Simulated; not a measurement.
End structure of the (000-1) surface of wurtzite GaN, N-terminated, 2x2 cell from a buckled start (bottom of the slab: 3 H on 4 bottom sites):

```
CELL_PARAMETERS angstrom
      6.43695     0.00000     0.00000
     -3.21848     5.57456     0.00000
      0.00000     0.00000    29.00000
ATOMIC_POSITIONS crystal
  Ga 0.33025 0.16975 0.32751
  Ga 0.83949 0.16974 0.32750
  Ga 0.33026 0.66050 0.32750
  Ga 0.83333 0.66667 0.34286
  N  0.16666 0.33333 0.35430
  N  0.66510 0.33018 0.35323
  N  0.16981 0.83490 0.35323
  N  0.66509 0.83491 0.35323
  Ga 0.16667 0.33333 0.42156
  Ga 0.66667 0.33333 0.42156
  Ga 0.16667 0.83333 0.42156
  Ga 0.66667 0.83333 0.42156
  N  0.33333 0.16667 0.44385
  N  0.83333 0.16667 0.44385
  N  0.33333 0.66667 0.44385
  N  0.83333 0.66667 0.44385
  Ga 0.33332 0.16664 0.51178
  Ga 0.83332 0.16666 0.51178
  Ga 0.33333 0.66669 0.51178
  Ga 0.83334 0.66668 0.51224
  N  0.16670 0.33334 0.53415
  N  0.66662 0.33332 0.53419
  N  0.16669 0.83336 0.53420
  N  0.66664 0.83333 0.53420
  Ga 0.16669 0.33335 0.60248
  Ga 0.66660 0.33327 0.60256
  Ga 0.16675 0.83337 0.60257
  Ga 0.66660 0.83335 0.60259
  N  0.33331 0.16670 0.62370
  N  0.83337 0.16670 0.62369
  N  0.33331 0.66662 0.62371
  N  0.83332 0.66666 0.62369
  Ga 0.33312 0.16634 0.69411
  Ga 0.83346 0.16690 0.69419
  Ga 0.33295 0.66667 0.69420
  Ga 0.83372 0.66674 0.69421
  N  0.16676 0.33331 0.70793
  N  0.66652 0.33332 0.70790
  N  0.16669 0.83343 0.70809
  N  0.66663 0.83330 0.70778
  H  0.33287 0.16711 0.27368
  H  0.83422 0.16710 0.27367
  H  0.33289 0.66578 0.27367
```

Model: 43-atom slab, 13.0 Å thick at the start with caps and adatoms (thin: gaps and levels are the slab's own), 4x4x1 mesh, Fermi-Dirac 0.025 eV, dipole correction, single point; no symmetry held, on the structure that PBE left; spin-polarised, ending with about 3.0 μB a cell, a value that depends on the mesh; orders that need a larger cell were not tried, no spin-orbit, no U. The slab shows no gap on its mesh. The program's check for a lower electronic state was not made. In PBE it is, or lies within 0.01 eV a 1x1 cell of, the lowest of the 2 structures of its composition computed so far; subsurface sites and larger cells were not tried.

**Question.** What is the computed work function of the top face (r2SCAN, at the PBE geometry and the start's symmetry)?

**Answer.** 5.35 eV
